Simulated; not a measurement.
The parent structure is Sr in the fcc (Cu type) structure (space group Fm-3m, No. 225).

```
Sr
1.0
    0.00000     3.01445     3.01445
    3.01445     0.00000     3.01445
    3.01445     3.01445     0.00000
Sr
1
Direct
  0.00000   0.00000   0.00000
```

Cartesian axes are those of the cell as printed.

All numbers come from DFT with PBE, PAW potentials and a 420 eV plane-wave cutoff, no spin-orbit coupling, earlier PAW set.

For the base:

```
Quantity                          Value
-----------------------------  --------
Shortest interatomic distance  426.3 pm
Band gap                           zero
```

The change: uniaxial stress, 8 GPa compression along z, with the cell and atoms free to relax against it.

Question: What happens to the energy relative to the base, shortest interatomic distance and band gap?

Answer: The energy increases by 0.240 eV/atom; the shortest interatomic distance decreases by 68.4 pm, from 426.3 pm to 357.9 pm; the band gap stays zero.

Load acts through the strain it causes; cell and atoms are relaxed under it. Beyond what the load breaks, stability against distortions was not tested. Under uniaxial stress, 8 GPa compression along z the cell changed shape so far that it is another structure.
